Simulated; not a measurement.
An input (plane-wave PAW DFT at the PBE level (420 eV), no SOC):

Input:
```yaml
crystal:
  lattice:
    - [3.0941451541, 0, 0.0247531612]
    - [-1.547072577, 2.6796083064, -0.0123765806]
    - [0.081034089, 0, 10.1292611264]
  atoms:
    - { symbol: Si, position: [0, 0, 0.5003086686] }
    - { symbol: Si, position: [0, 0, 0.0003086686] }
    - { symbol: Si, position: [0.3333333333, 0.6666666667, 0.2502533868] }
    - { symbol: Si, position: [0.6666666667, 0.3333333333, 0.7502533868] }
    - { symbol: C, position: [0, 0, 0.3128545004] }
    - { symbol: C, position: [0, 0, 0.8128545004] }
    - { symbol: C, position: [0.3333333333, 0.6666666667, 0.0622134442] }
    - { symbol: C, position: [0.6666666667, 0.3333333333, 0.5622134442] }
basis: { ecutwfc: 420, ecutrho_ratio: 4, xc_grid: 2, fft_grid_basis: typed }
kpoints: { mp_grid: { grid: [12, 12, 4] } }
hamiltonian:
  xc: pbe
  dispersion: none
  pseudopotentials: { kind: paw }
scf: { occupations: { method: fermi_dirac, width: 0.05 }, convergence: { dr2_threshold: 0.0000000008 } }
relax: { f_tol: 0.005, max_steps: 50 }
output: { forces: true, stress: true }
checkpoint: { write: state.ck, write_every: 1000 }
```

Problem. Which symmetry and how many k-points will the program report, and about how many plane waves at Γ?

Solution. Space group Cc (ITA 9) with 2 operations, k-points 164 of 576, and 1625 plane waves at Γ.

The cells carry an imposed strain or load. Stability against distortions was not tested. The cell was made from SiC (space group P6_3mc, No. 186) by this change: tensor shear ε_xz = +0.80 %.
